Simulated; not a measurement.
The parent structure is SnSe in the GeS type structure (space group Pnma, No. 62; a = 11.534 Å, b = 4.121 Å, c = 4.578 Å; layered, stacked along the Cartesian x axis).

Computed with r2SCAN+rVV10, scalar-relativistic without spin-orbit coupling, earlier PAW set.

Before the change:

| Quantity | Value |
|---|---|
| Density | 6.03 g/cm³ |
| Band gap | 0.89 eV |
| Gap character | indirect, k = (0, 0, 0.429) in the run's primitive reciprocal basis → Y–Γ (33 % along) |

The change: full substitution Sn → Ge; the structure is relaxed again.

Tabulated Pauling electronegativity and covalent radius: Sn 1.96, 1.39 Å; Ge 2.01, 1.20 Å.

Problem. What does the calculation give for the hole mass, density, band gap, valence-band top at Γ and gap character after the change?

Solution. The hole mass amounts to 0.66 mₑ along a, 2.7 mₑ along b, 1.6 mₑ along c (at Γ); the density decreases by 0.715 g/cm³ (6.03 g/cm³ → 5.32 g/cm³); the band gap increases by 0.147 eV (0.89 eV → 1.03 eV); the valence-band top at Γ (three highest levels, from the VBM) amounts to 0.00, -0.94, -0.98 eV; the gap character becomes direct at Γ (base: indirect, k = (0, 0, 0.429) in the run's primitive reciprocal basis → Y–Γ (33 % along)).

Effective masses come from finite differences of ±0.01 Å⁻¹. Whether these cells are dynamically stable was not tested.
